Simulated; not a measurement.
Defect: interstitial O in TiO2 (Pbcn), charge state -2. The step: several atoms move together, O the farthest; the atom moves 0.89 Å along (-0.03, 0.00, -0.18) of the unit cell; the moving atom starts with neighbours O at 2.11, 2 O at 2.23, O at 2.51, O at 2.55, O at 2.57; Ti at 2.01, Ti at 2.08, Ti at 2.10, Ti at 2.14 Å and ends with O at 2.11, 2 O at 2.23, O at 2.51, O at 2.55, O at 2.57; Ti at 2.01, Ti at 2.08, Ti at 2.10, Ti at 2.14 Å. DFT values are from the program (plane-wave PAW, 420 eV unless said) in a cell of 96 host sites, spin-restricted, static, with no finite-size correction. The charge state is imposed; whether it is stable for some Fermi level was not computed. Sites that were not tried may lie lower. For the PBE band: the saddle point's order was not checked, and it lies on a symmetry element of the cell, where a band can be held.

| Level | Forward barrier (eV) | Cost of the band or of the saddle's single point |
|---|---|---|
| CHGNet universal potential (has no charge state), its own band | 0.13 | - |
| PBE, the Γ point alone, band relaxed | 0.27 | very roughly 22 core-minutes |
| PBE, a 2×2×2 k-point mesh shifted by half a step, same geometries | 0.25 | roughly 6 core-minutes |

The program is a code for electronic structure.
